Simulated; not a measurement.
Base system: LuSb in the rock salt structure (space group Fm-3m, No. 225; a = 5.996 Å; a cell from a computed database, its experimental status unchecked; relaxed with 0.1 eV smearing). Axes: x, y, z lie along the cube axes.

Level of theory: PBEsol, without spin-orbit coupling.

Now apply this change: tensor shear ε_yz = −0.91 % (engineering shear γ = -0.0182), atoms relaxed at fixed cell.

Q: Estimate the effect on the stress and energy relative to the base.

A: The stress (xx, yy, zz, yz, xz, xy; compression positive) comes out as (0.0, 0.0, 0.0, 0.5, 0.0, 0.0) GPa; the energy goes up by 0.7 meV/atom.

The cells carry an imposed strain or load. Whether these cells are dynamically stable was not tested. All final runs are without spin polarisation.
